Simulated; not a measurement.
Structures of equal composition on the (0001) surface of hcp Ti: a pseudomorphic layer of Hf in the host's stacking; a pseudomorphic layer of Hf in the other hollow. The slabs share one bottom face, and each structure is named by its start. These are constructed structures in small cells; real faces may alloy, dewet or reconstruct in larger ones, and not all known structures of the face are among them. Slabs of six Ti planes with the Hf layer on top, Fermi-Dirac smearing of 0.1 eV. Bottom of the slabs: a bare face, its two planes held. Relaxed from the named starts with such symmetry as they have, on meshes of like density; energies extrapolated to zero smearing; no spin-orbit coupling, no U. Spin-polarised runs, if any, are marked in brackets, and their order is one that fits the cell; the others ran without spin.

Computed with PBE (plane waves to 420 eV, PAW).

Problem. Put the candidates in order of energy per 1x1 cell, lowest first, for PBE.

Solution. a pseudomorphic layer of Hf in the host's stacking (0.000 eV), a pseudomorphic layer of Hf in the other hollow (0.054 eV)
